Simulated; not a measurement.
Start from CaS in the rock salt structure (space group Fm-3m, No. 225).

```
CaS
1.0
    0.00000     2.85601     2.85601
    2.85601     0.00000     2.85601
    2.85601     2.85601     0.00000
Ca S
1 1
Direct
  0.00000   0.00000   0.00000
  0.50000   0.50000   0.50000
```

Cartesian axes are those of the cell as printed.

Calculations: PBE, PAW, 420 eV (no SOC).

For the base:

The valence-band top at Γ comes out as 0.00, 0.00, 0.00 eV and the electron mass is 1.4 mₑ along k, 0.31 mₑ across (at X). The smallest direct gap is 3.18 eV.

Now apply this change: biaxial strain +1.00 %, plane normal [001], relaxed out of plane (Cartesian); in-plane vectors clamped, the third vector and the atoms free.

### Question
What happens to the valence-band top at Γ?

### Answer
The valence-band top at Γ (three highest levels, from the VBM) goes from 0.00, 0.00, 0.00 eV to 0.00, -0.01, -0.01 eV.

### Question
Predict the new electron mass.

### Answer
The electron mass becomes 1.4 mₑ along k, 0.32 mₑ across (at X) (base: 1.4 mₑ along k, 0.31 mₑ across (at X)).

### Question
Predict the new smallest direct gap.

### Answer
The smallest direct gap remains 3.18 eV.

### Question
Estimate the effect on the energy relative to the base.

### Answer
The energy increases by 1.9 meV/atom.

Masses are band curvatures over ±0.01 Å⁻¹ around the edge. Along k means along the line from Γ to the band edge. Whether these cells are dynamically stable was not tested.
